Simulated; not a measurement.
Starting geometry of a relaxation of a model of amorphous In₂₄O₃₈Ge, as a machine-learned potential (CHGNet) left it. It is a model cell: composition and starting density were chosen by hand, and all elements were melted together.

```xyz
63
Lattice="9.6316 0.0000 0.0000 0.0000 9.6316 0.0000 0.0000 0.0000 9.6316" Properties=species:S:1:pos:R:3 pbc="T T T"
In     5.1897     3.6631     7.1339
In     1.6686     9.0236     5.2238
In     6.8768     0.7876     7.2517
In     6.7388     2.8851     2.2540
In     6.8741     5.4188     4.3490
In     3.6352     7.9090     2.7868
In     8.0059     3.4244     8.8115
In     1.7124     2.9450     7.1615
In     9.5771     5.9752     7.1937
In     3.2266     1.5629     1.9611
In     0.6896     5.5652     3.8918
In     6.2346     8.9112     1.2390
In     9.3918     0.0693     1.8547
In     8.1317     6.1519     1.1645
In     8.0688     8.3246     4.9666
In     3.9376     0.0772     8.3094
In     8.7626     2.5307     5.3074
In     5.1848     0.3845     4.7163
In     6.4689     7.0575     7.9065
In     1.0840     3.6844     1.0873
In     3.3961     6.3600     6.4625
In     3.8772     4.0503     3.9419
In     4.7283     5.0189     0.5445
In     0.5283     0.0651     8.1363
O      3.2045     8.4667     6.6801
O      6.2713     8.5065     6.1931
O      8.4695     1.2010     8.5440
O      6.0983     6.6942     0.5828
O      2.2514     1.2642     8.3988
O      4.7792     5.7128     7.9561
O      8.2388     8.2483     0.9350
O      3.2915     6.6444     1.1378
O      1.2556     8.5905     0.2485
O      5.8647     3.3867     9.2433
O      1.9095     4.0457     3.2367
O      0.7144     5.9020     1.2863
O      1.8430     6.3055     8.1789
O      4.8703     1.4334     6.6927
O      1.1187     1.6408     1.7318
O      8.3944     3.9465     1.2094
O      5.5188     4.6916     2.5921
O      7.2570     3.1222     6.8125
O      3.2333     3.9510     6.2161
O      4.0912     9.5098     1.0475
O      0.0917     8.9622     3.8214
O      0.4957     3.7936     8.6108
O      5.0384     5.2667     5.2861
O      7.3801     0.9744     1.8750
O      0.3956     4.4401     5.7806
O      5.9193     9.0736     8.6972
O      8.0741     5.7613     8.6123
O      0.1278     8.2096     6.6463
O      2.4085     6.8651     4.4334
O      3.1316     0.0923     3.8284
O      8.4611     6.4718     3.3801
O      3.2263     3.4436     0.8542
O      7.4387     0.8371     5.1155
O      4.8441     2.1566     3.3982
O      0.7674     1.3788     6.0354
O      7.7534     6.4003     6.0310
O      5.6327     8.3544     3.3266
O      7.8925     3.6612     3.8723
Ge     1.7640     6.9053     0.2358
```

The numbers are results of PBE, scalar-relativistic without spin-orbit coupling (plane waves to 420 eV, PAW), not measurements. Sampling: the zone centre alone; Fermi-Dirac width 0.02 eV; no spin polarisation. The cell may change its shape at fixed volume.

Neighbours within In-In 3.12 Å, In-O 2.70 Å, In-Ge 2.88 Å, O-O 1.58 Å, O-Ge 2.23 Å, Ge-Ge 2.81 Å count as bonded. Two cations that share two anions don't count as bonded, nor two that share one unless they lie closer than In-In 3.04 Å, In-Ge 2.80 Å, Ge-Ge 2.57 Å.

Problem. What does the relaxation do?

Solution. The energy falls by 29 meV/atom in 33 steps, and the largest force component goes from 0.36 to 0.017 eV/Å. The run converged. Stress components of up to 1.8 GPa stay. Mean coordination at one set of cut-offs (metal atoms count anions alone where O, N, F or Cl are present): In 5.54 to 5.38, O 3.61 to 3.50, Ge 4.00 to 4.00.

Problem. Which 12 atoms move most, and how (Å, apart from the cell's own change and a common shift)?

Solution. 
```tsv
atom	dx	dy	dz
O60	-0.58	-0.87	0.47
In6	0.86	0.05	-0.60
O43	-0.06	0.19	0.98
O51	0.04	0.94	0.25
O48	0.24	0.49	-0.69
O61	0.62	0.51	-0.26
In10	0.10	0.06	-0.79
O54	0.39	-0.64	-0.15
O47	-0.19	-0.68	-0.17
In21	-0.54	-0.15	0.43
O30	-0.15	0.64	0.16
O25	-0.57	0.11	0.26
```
